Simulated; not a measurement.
```
CELL_PARAMETERS angstrom
     17.50000     0.00000     0.00000
      0.00000    18.50000     0.00000
      0.00000     0.00000     6.24710
ATOMIC_POSITIONS crystal
  Zn 0.37326 0.43078 0.99794
  S  0.39747 0.44400 0.37767
  Zn 0.37326 0.56922 0.49794
  S  0.39747 0.55600 0.87767
  Zn 0.50000 0.36156 0.49794
  S  0.50000 0.38801 0.87767
  Zn 0.50000 0.63844 0.99794
  S  0.50000 0.61199 0.37767
  Zn 0.62674 0.43078 0.99794
  S  0.60253 0.44400 0.37767
  Zn 0.62674 0.56922 0.49794
  S  0.60253 0.55600 0.87767
  H  0.30197 0.39185 0.90851
  H  0.33538 0.41009 0.45894
  H  0.30197 0.60815 0.40851
  H  0.33538 0.58991 0.95894
  H  0.50000 0.28369 0.40851
  H  0.50000 0.32019 0.95893
  H  0.50000 0.71631 0.90851
  H  0.50000 0.67981 0.45893
  H  0.69803 0.39185 0.90851
  H  0.66462 0.41009 0.45894
  H  0.69803 0.60815 0.40851
  H  0.66462 0.58991 0.95894
```

Levels: PBE (plane waves to 420 eV, PAW); r2SCAN (plane waves to 500 eV, PAW); HSE06. Unmarked values and the geometry are of the first. Mesh 1×1×6. No spin polarisation. Periodic along z alone, with about 11 Å of vacuum beside it. A model structure. It keeps the symmetry and period of its start, so it need not be a minimum against all distortions. HSE06 ran on a 1×1×3 mesh and at PBE's edge points. Buckling under compression is shut out by symmetry and the short period.

**Question.** Say what this body is, and give its properties.

**Answer.** H-capped wurtzite ZnS nanowire along [0001], 12 atoms a period besides the caps. An idealised model, cut from the bulk lattice.
| Quantity | Value |
|---|---|
| largest distance between nuclei across the axis | 8.00 Å |
| energy over the bulk wurtzite ZnS and H2 molecule | +547 meV per atom other than the caps |
| PBE gap | 4.12 eV, indirect, from Γ to k = 0.281 × 2π/c |
| electron mass along the axis (PBE) | 0.60 mₑ |
| hole mass along the axis (PBE) | 2.6 mₑ |
| valence and conduction edges under the vacuum level (PBE) | 6.47 and 2.35 eV |
| r2SCAN gap at this geometry | 4.59 eV |
| HSE06 gap at this geometry | 5.32 eV |
| axial stiffness dF/dε | 16 nN |
